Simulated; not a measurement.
Start from MgO in the rock salt structure (space group Fm-3m, No. 225; a = 4.2076 Å). Axes: x, y, z lie along the cube axes.

Computed with r2SCAN, no spin-orbit coupling, earlier PAW set.

For the base:

```
Item                   Result
-------------  --------------
Electron mass  0.36 mₑ (at Γ)
Band gap              5.68 eV
```

Now apply this change: uniaxial strain ε_zz = +2.37 %, all other strain components held at zero; the atoms relax in the strained cell.

Task: What does the calculation give for the stress, electron mass and band gap after the change?

Result: The stress (xx, yy, zz, yz, xz, xy; compression positive) amounts to (-2.13, -2.13, -6.36, 0.00, 0.00, 0.00) GPa; the electron mass (principal values) changes from 0.36 mₑ (at Γ) to 0.35, 0.36, 0.36 mₑ (at Γ); the band gap shrinks by 0.27 eV to 5.41 eV.

Effective masses come from finite differences of ±0.01 Å⁻¹. One number stands for values within 4 % of each other. Whether these cells are dynamically stable was not tested.
